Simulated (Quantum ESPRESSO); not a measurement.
# Quantum ESPRESSO run on Ca (Fm-3m, 1 atom in the cell): self-consistent single point

Method of the run: PBEsol, PseudoDojo standard norm-conserving (PBESOL) pseudopotentials (plane waves; Quantum ESPRESSO).

Input:

```fortran
&CONTROL
    calculation = 'scf',
    prefix = 'ca',
    outdir = './tmp/',
    pseudo_dir = './',
    tprnfor = .true.,
    tstress = .true.,
/
&SYSTEM
    ibrav = 2,
    A = 5.4931680000,
    nat = 1,
    ntyp = 1,
    ecutwfc = 70,
    occupations = 'smearing',
    smearing = 'fd',
    degauss = 0.0036749,
/
&ELECTRONS
    conv_thr = 1e-10,
/
ATOMIC_SPECIES
Ca    40.0780  Ca.upf
ATOMIC_POSITIONS {angstrom}
Ca    0.0000000000    0.0000000000    0.0000000000
K_POINTS {automatic}
10 10 10  0 0 0
```

Output (repeated stretches shortened):

```
     G-vector sticks info
     --------------------
     sticks:   dense  smooth     PW     G-vecs:    dense   smooth      PW
     Sum        1039    1039    313                22219    22219    3695

     bravais-lattice index     =            2
     lattice parameter (alat)  =      10.3806  a.u.
     unit-cell volume          =     279.6438 (a.u.)^3
     number of atoms/cell      =            1
     number of atomic types    =            1
     number of electrons       =        10.00
     number of Kohn-Sham states=            9
     kinetic-energy cutoff     =      70.0000  Ry
     charge density cutoff     =     280.0000  Ry
     scf convergence threshold =      1.0E-10
     mixing beta               =       0.7000
     number of iterations used =            8  plain     mixing
     Exchange-correlation= PBESOL
                           (   1   4  10   8   0   0   0)

     crystal axes: (cart. coord. in units of alat)
               a(1) = (  -0.500000   0.000000   0.500000 )
               a(2) = (   0.000000   0.500000   0.500000 )
               a(3) = (  -0.500000   0.500000   0.000000 )

     reciprocal axes: (cart. coord. in units 2 pi/alat)
               b(1) = ( -1.000000 -1.000000  1.000000 )
               b(2) = (  1.000000  1.000000  1.000000 )
               b(3) = ( -1.000000  1.000000 -1.000000 )

     ./Ca.upf
     Pseudo is Norm-conserving + core correction, Zval = 10.0
     Using radial grid of 1746 points,  6 beta functions with:

     atomic species   valence    mass     pseudopotential
     Ca               10.00    40.07800     Ca( 1.00)

     48 Sym. Ops., with inversion, found

   Cartesian axes

     site n.     atom                  positions (alat units)
         1        Ca     tau(   1) = (   0.0000000   0.0000000   0.0000000  )

     number of k points=    47  Fermi-Dirac smearing, width (Ry)=  0.0037
                       cart. coord. in units 2pi/alat
        k(    1) = (   0.0000000   0.0000000   0.0000000), wk =   0.0020000
        k(    2) = (  -0.1000000   0.1000000  -0.1000000), wk =   0.0160000
        k(    3) = (  -0.2000000   0.2000000  -0.2000000), wk =   0.0160000
   [... 44 lines left out ...]

     Dense  grid:    22219 G-vectors     FFT dimensions: (  40,  40,  40)

     Initial potential from superposition of free atoms

     starting charge       9.9953, renormalised to      10.0000

     Self-consistent Calculation

     iteration #  1     ecut=    70.00 Ry     beta= 0.70
     Davidson diagonalization with overlap
     ethr =  1.00E-02,  avg # of iterations =  9.1

     Threshold (ethr) on eigenvalues was too large:
     Diagonalizing with lowered threshold

     Davidson diagonalization with overlap
     c_bands:  1 eigenvalues not converged
     c_bands:  2 eigenvalues not converged
     ethr =  1.44E-05,  avg # of iterations = 11.1

     total energy              =     -77.28570850 Ry
     estimated scf accuracy    <       0.00145621 Ry

     iteration #  2     ecut=    70.00 Ry     beta= 0.70
     Davidson diagonalization with overlap
     ethr =  1.46E-05,  avg # of iterations =  1.2

     total energy              =     -77.28582751 Ry
     estimated scf accuracy    <       0.00011776 Ry

     iteration #  3     ecut=    70.00 Ry     beta= 0.70
     Davidson diagonalization with overlap
     c_bands:  1 eigenvalues not converged
     ethr =  1.18E-06,  avg # of iterations =  4.6

     total energy              =     -77.28583601 Ry
     estimated scf accuracy    <       0.00000263 Ry

     iteration #  4     ecut=    70.00 Ry     beta= 0.70
     Davidson diagonalization with overlap
     ethr =  2.63E-08,  avg # of iterations =  3.7

     total energy              =     -77.28583699 Ry
     estimated scf accuracy    <       0.00000007 Ry

     iteration #  5     ecut=    70.00 Ry     beta= 0.70
     Davidson diagonalization with overlap
     ethr =  6.98E-10,  avg # of iterations =  3.1

     total energy              =     -77.28583701 Ry
     estimated scf accuracy    <          2.0E-09 Ry

     iteration #  6     ecut=    70.00 Ry     beta= 0.70
     Davidson diagonalization with overlap
     ethr =  1.96E-11,  avg # of iterations =  4.1

     End of self-consistent calculation

          k = 0.0000 0.0000 0.0000 (  2733 PWs)   bands (ev):

   -36.7621 -17.7465 -17.7465 -17.7465   1.0061   7.4134   7.4134   7.4134
     8.5116

          k =-0.1000 0.1000-0.1000 (  2740 PWs)   bands (ev):

   -36.7607 -17.7610 -17.7484 -17.7484   1.1792   7.2290   7.4772   7.4772
     8.4576

   [... 45 blocks of this kind left out ...]

     the Fermi energy is     5.0875 ev

!    total energy              =     -77.28583701 Ry
     estimated scf accuracy    <          9.3E-11 Ry
     smearing contrib. (-TS)   =      -0.00078589 Ry
     internal energy E=F+TS    =     -77.28505112 Ry

     The total energy is F=E-TS. E is the sum of the following terms:
     one-electron contribution =     -38.36965386 Ry
     hartree contribution      =      19.67569724 Ry
     xc contribution           =     -14.42342068 Ry
     ewald contribution        =     -44.16767382 Ry

     convergence has been achieved in   6 iterations

     Forces acting on atoms (cartesian axes, Ry/au):

     atom    1 type  1   force =     0.00000000    0.00000000    0.00000000

     Total force =     0.000000     Total SCF correction =     0.000000

          total   stress  (Ry/bohr**3)                   (kbar)     P=       -3.82
  -0.00002598   0.00000000   0.00000000           -3.82        0.00        0.00
   0.00000000  -0.00002598  -0.00000000            0.00       -3.82       -0.00
   0.00000000  -0.00000000  -0.00002598            0.00       -0.00       -3.82

   JOB DONE.
```

The run converged in 6 iterations.

The starting cell comes from a database of computed structures (which also holds hypothetical and non-ambient phases and stackings), without a prior relaxation at this level. Its lattice was rescaled by a random factor within 2.5 % of one.
